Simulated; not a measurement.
The starting structures come from a database of crystals and need not be the phases stable at ambient conditions.

# Evanescent states of Tl2MoO4 (P-3m1, not sure to be the ambient phase, 14 atoms a cell, 21.3 Å³ an atom, -3 GPa at this level) along the normal of (001)

These are r2SCAN (plane waves, PAW) values and carry that method's errors.

The gap is the functional's own, uncorrected, and κ follows it; spin-orbit coupling is left out.

Energies count from the valence-band top; κ is the least over a 6×6 mesh across the current.

```csv
E (eV),κ (1/Å),where
0.09,0.211,Γ
0.27,0.254,Γ
0.45,0.287,Γ
0.63,0.313,Γ
0.81,0.334,Γ
0.99,?,Γ
1.17,0.367,Γ
1.35,?,Γ
1.53,?,Γ
1.71,?,Γ
1.89,?,Γ
2.07,?,Γ
2.25,?,Γ
2.43,?,Γ
2.61,?,Γ
2.79,0.367,Γ
2.97,0.359,Γ
3.15,0.350,Γ
3.33,0.300,off Γ
3.51,0.192,off Γ
```

Complete the blanks.


- 0.99, κ (1/Å): 0.352
- 1.35, κ (1/Å): 0.378
- 1.53, κ (1/Å): 0.382
- 1.71, κ (1/Å): 0.385
- 1.89, κ (1/Å): 0.385
- 2.07, κ (1/Å): 0.385
- 2.25, κ (1/Å): 0.383
- 2.43, κ (1/Å): 0.379
- 2.61, κ (1/Å): 0.374
